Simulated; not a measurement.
## A self-consistent single point of a (101) slab of SnSb (cut from a parent of space group no. 216; 16 atoms in the cell) with the program

Method of the run: LDA (PW92), default PAW files made with PBE (plane waves).

Input as run:

Input:
```yaml
crystal:
  lattice:
    - [6.91845000, 0.00000000, 0.00000000]
    - [0.00000000, 9.78416600, 0.00000000]
    - [0.00000000, 0.00000000, 23.33810000]
  atoms:
    - { symbol: Sn, position: [0.00000000, 0.62500000, 0.44759400] }
    - { symbol: Sn, position: [0.50000000, 0.37500000, 0.34278700] }
    - { symbol: Sn, position: [0.00000000, 0.12500000, 0.44759400] }
    - { symbol: Sn, position: [0.50000000, 0.87500000, 0.34278700] }
    - { symbol: Sn, position: [0.00000000, 0.12500000, 0.65721300] }
    - { symbol: Sn, position: [0.50000000, 0.87500000, 0.55240600] }
    - { symbol: Sn, position: [0.00000000, 0.62500000, 0.65721300] }
    - { symbol: Sn, position: [0.50000000, 0.37500000, 0.55240600] }
    - { symbol: Sb, position: [0.25000000, 0.12500000, 0.34278700] }
    - { symbol: Sb, position: [0.75000000, 0.37500000, 0.44759400] }
    - { symbol: Sb, position: [0.25000000, 0.62500000, 0.34278700] }
    - { symbol: Sb, position: [0.75000000, 0.87500000, 0.44759400] }
    - { symbol: Sb, position: [0.25000000, 0.62500000, 0.55240600] }
    - { symbol: Sb, position: [0.75000000, 0.87500000, 0.65721300] }
    - { symbol: Sb, position: [0.25000000, 0.12500000, 0.55240600] }
    - { symbol: Sb, position: [0.75000000, 0.37500000, 0.65721300] }
kpoints:
  mp_grid: { grid: [3, 3, 1] }
hamiltonian:
  xc: lda
  pseudopotentials: { kind: paw }
efield:
  axis: 3
  dipole_correction: true
scf:
  occupations: { method: fermi_dirac, width: 0.1 eV }
output:
  forces: true
  eigenvalues: true
```

The program printed (abridged):

```
WARN basis.ecutwfc = 420 eV, the default
WARN dft: RAYON_NUM_THREADS=1 ignored (pool sized by the plan → 1); use --threads N
Pseudopotentials: kind: paw
Pseudopotential: Sn, paw, valence charge 14
Pseudopotential: Sb, paw, valence charge 15
Crystal: 16 atoms, lattice volume = 1579.785 Å³
Basis set: ecut = 420 eV, 30907 PW (Γ)
Bands: 140, of which v1, the nominal top of the filled ones, is band 116 counted from 1 (115 counted from 0)
Symmetry: 4 space group operations
k-points: 4 of 9 (time reversal used)
PAW frozen core: Sn, regenerated for the run's functional, and the local potential with it
PAW frozen core: Sb, regenerated for the run's functional, and the local potential with it
Initial density: superposition of atomic densities (neutral atoms: chi_scale 0, normalization atom), corrected by the library's trained network
Initial wavefunctions: pseudopotential atomic-orbital guess
Eigensolver: davidson
Functional: x = slater, c = lda
SCF iter   1: F=—  HF=-97715.482915 eV  |F-HF|=—  |Δ(HF+E_count)|=         —  Δρ=3.74e-3  dr2=4.02e-1  ethr=1.77e-3  p=0.000 e·Å  D=9.59e-14 V/Å  ΔV_dip=-0.00 eV  dr2_dipole=1.79e-7  V_vac-E_F(+/−)=4.74/4.74 eV  ⟨swp⟩=7.2  Hψ=2560  notcnv=0
all-band conjugate gradients solve this SCF's bands
efield: sawtooth ramp at fractional position 0.9500 (placed from the atoms, in the widest stretch of the axis that holds none …
preconditioner: auto → LDOS
SCF iter   2: F=—  HF=-97715.479554 eV  |F-HF|=—  |Δ(HF+E_count)|=   3.36e-3  Δρ=2.18e-3  dr2=4.28e-1  ethr=1.73e-4  p=0.000 e·Å  D=1.38e-5 V/Å  ΔV_dip=-0.00 eV  dr2_dipole=1.00e-6  V_vac-E_F(+/−)=4.91/4.91 eV  ⟨swp⟩=3.0  Hψ=1265  notcnv=0  defer=6
SCF iter   3: F=—  HF=-97715.407278 eV  |F-HF|=—  |Δ(HF+E_count)|=   7.23e-2  Δρ=3.68e-4  dr2=8.50e-3  ethr=1.73e-4  p=-0.000 e·Å  D=-2.13e-6 V/Å  ΔV_dip=0.00 eV  dr2_dipole=2.29e-10  V_vac-E_F(+/−)=4.78/4.78 eV  ⟨swp⟩=3.5  Hψ=1125  notcnv=0  defer=6
SCF iter   4: F=—  HF=-97715.406157 eV  |F-HF|=—  |Δ(HF+E_count)|=   1.12e-3  Δρ=1.75e-4  dr2=8.35e-4  ethr=3.67e-6  p=-0.000 e·Å  D=-2.87e-6 V/Å  ΔV_dip=0.00 eV  dr2_dipole=6.41e-9  V_vac-E_F(+/−)=4.80/4.80 eV  ⟨swp⟩=2.0  Hψ=940  notcnv=0  defer=6
SCF iter   5: F=—  HF=-97715.405891 eV  |F-HF|=—  |Δ(HF+E_count)|=   2.67e-4  Δρ=2.44e-5  dr2=9.58e-6  ethr=3.60e-7  p=-0.000 e·Å  D=-4.01e-7 V/Å  ΔV_dip=0.00 eV  dr2_dipole=5.74e-11  V_vac-E_F(+/−)=4.80/4.80 eV  ⟨swp⟩=2.0  Hψ=938  notcnv=0  defer=6
SCF iter   6: F=—  HF=-97715.405894 eV  |F-HF|=—  |Δ(HF+E_count)|=   3.46e-6  Δρ=7.96e-6  dr2=1.81e-6  ethr=4.13e-9  p=-0.000 e·Å  D=-2.95e-7 V/Å  ΔV_dip=0.00 eV  dr2_dipole=1.30e-11  V_vac-E_F(+/−)=4.80/4.80 eV  ⟨swp⟩=2.8  Hψ=1050  notcnv=0  defer=6
SCF iter   7: F=-97715.405894 eV  HF=-97715.405894 eV  |F-HF|=1.97e-8  |Δ(HF+E_count)|=   7.69e-8  Δρ=1.58e-6  dr2=4.84e-8  ethr=4.31e-11  p=0.000 e·Å  D=2.82e-8 V/Å  ΔV_dip=-0.00 eV  dr2_dipole=1.23e-12  V_vac-E_F(+/−)=4.80/4.80 eV  ⟨swp⟩=12.8  [...]
SCF 1 converged in 7 iterations: F = -97715.405894 eV  dr2 = 4.84e-8
SCF converged after 7 iterations
Free energy (F): -97715.405894 eV
Harris-Foulkes:  -97715.405894 eV  (|F-HF|=1.97e-8)
Internal energy: -97715.215874 eV  (E = F + TS)
E sigma→0 (E₀):  -97715.310884 eV
Entropy (-TS):   -0.190021 eV (-11.876 meV/atom)
Fermi energy:    -0.484120 eV
Dipole field:    D = -0.000001 V/Å  (p = -0.000004 e·Å, saw-weighted, corrected)
Work function:   Φ+ = 4.7980 eV   Φ− = 4.7979 eV
Levels:          The Fermi level and band energies are counted from a zero that moves with the ramp; work functions are not
--- Per-component energies (eV) ---
  E_band       = -4433.528763
  E_kinetic    = 3140.636343
  E_local      = -123809.117790  (includes V_loc(G=0)·N_el)
  E_nonlocal   = 2703.858578
  E_hartree    = 60932.198571
  E_xc         = -4114.757284
  E_vxc        = -1540.517545  (∫ρ·V_xc dr)
  E_paw        = -67364.674942  (= ΣΔE_a)
  E_vpaw       = -6792.798610  (= ΣTr[D̂ρ^β])
  E_aug_tail   = -0.000019  (compensation charges beyond the density's cutoff)
  E_efield     = 0.000000  (sawtooth field / dipole correction)
  E_vefield    = 0.000000  (∫n·V_field dr)
  E_ewald      = 30788.770895
  E_core_change = 7.869774  (= ΣΔE_core)
  E_smearing   = -0.190021  (= −TS)
  E_closure    = 0.000000  (closes the sum)
  Σ components = -97715.405894   (vs F -97715.405894, Δ=0.00e0)
--- Forces (eV/Å), atoms counted from 1 ---
  atom   1  Sn     0.49379426     0.00000000    -0.19275924
  atom   2  Sn    -0.16144919    -0.00000000     0.18986100
  atom   3  Sn     0.49379426     0.00000000    -0.19275924
  atom   4  Sn    -0.16144919    -0.00000000     0.18986100
  atom   5  Sn    -0.16144903     0.00000000    -0.18986071
  atom   6  Sn     0.49379443    -0.00000000     0.19275966
  atom   7  Sn    -0.16144903     0.00000000    -0.18986071
  atom   8  Sn     0.49379443    -0.00000000     0.19275966
  atom   9  Sb    -0.09187269    -0.00000000     0.63537044
  atom  10  Sb    -0.24047641    -0.00000000     0.19730923
  atom  11  Sb    -0.09187269    -0.00000000     0.63537044
  atom  12  Sb    -0.24047641    -0.00000000     0.19730923
  atom  13  Sb    -0.24047773     0.00000000    -0.19730920
  atom  14  Sb    -0.09187178     0.00000000    -0.63537037
  atom  15  Sb    -0.24047773     0.00000000    -0.19730920
  atom  16  Sb    -0.09187178     0.00000000    -0.63537037
  max |Σ_I F_I| component: 1.63e-5 eV/Å
--- Band table (eV) ---
  k-point 0: bands = ["-29.4134", "-29.4134", "-29.4132", "-29.4132", "-29.4131", "-29.4129", "-29.4125", "-29.4125", "-29.3725", "-29.3725", "-29.3723", "-29.3723", "-29.3694", "-29.3693", "-29.3692", "-29.3692", "-29.3663", "-29.3659", "-29.3659", [...]
  k-point 1: bands = ["-29.4133", "-29.4133", "-29.4132", "-29.4132", "-29.4130", "-29.4128", "-29.4126", "-29.4125", "-29.3724", "-29.3724", "-29.3723", "-29.3723", "-29.3694", "-29.3693", "-29.3693", "-29.3692", "-29.3662", "-29.3661", "-29.3658", [...]
  k-point 2: bands = ["-29.4134", "-29.4134", "-29.4132", "-29.4132", "-29.4131", "-29.4129", "-29.4125", "-29.4125", "-29.3725", "-29.3725", "-29.3723", "-29.3723", "-29.3694", "-29.3693", "-29.3692", "-29.3692", "-29.3662", "-29.3659", "-29.3659", [...]
  k-point 3: bands = ["-29.4133", "-29.4133", "-29.4132", "-29.4132", "-29.4129", "-29.4128", "-29.4126", "-29.4126", "-29.3724", "-29.3724", "-29.3723", "-29.3723", "-29.3693", "-29.3693", "-29.3693", "-29.3693", "-29.3661", "-29.3660", "-29.3659", [...]
```

The run converged in 7 iterations.

The starting cell comes from a database of computed structures (which also holds hypothetical and non-ambient phases and stackings), without a prior relaxation at this level. The slab is cut from that crystal, and its faces are unrelaxed. Spin-orbit coupling is off.

Cost on one core of a shared machine: roughly 50 s.
